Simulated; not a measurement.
**Response to strain in Cs2AgBiBr6**

The reference is Cs2AgBiBr6 (space group Fm-3m, No. 225; a = 11.1874 Å). Axes: x, y, z lie along the cube axes.

Strains are applied to the cell and any free atomic positions relax; under biaxial strain the out-of-plane vector relaxes too.

Computed with PBEsol, no spin-orbit coupling.

```json
[
 {"biaxial strain, plane normal [111], relaxed out of plane (%)": "0", "out-of-plane strain (%)": "0.00"},
 {"biaxial strain, plane normal [111], relaxed out of plane (%)": "0.63", "out-of-plane strain (%)": "-0.78"},
 {"biaxial strain, plane normal [111], relaxed out of plane (%)": "1.25", "out-of-plane strain (%)": "-1.50"},
 {"biaxial strain, plane normal [111], relaxed out of plane (%)": "1.88", "out-of-plane strain (%)": "?"},
 {"biaxial strain, plane normal [111], relaxed out of plane (%)": "2.5", "out-of-plane strain (%)": "-2.92"}
]
```

Fit ε⊥ = −νε + γε² (strains in %) to the rows shown and predict the withheld row.

Least squares on the printed values gives ν = 1.24 (the biaxial Poisson response) and γ = 0.030 (largest residual 0.01 %); this predicts -2.23 %, and the run gives -2.22 %, in agreement.

No phonon test of stability was made.
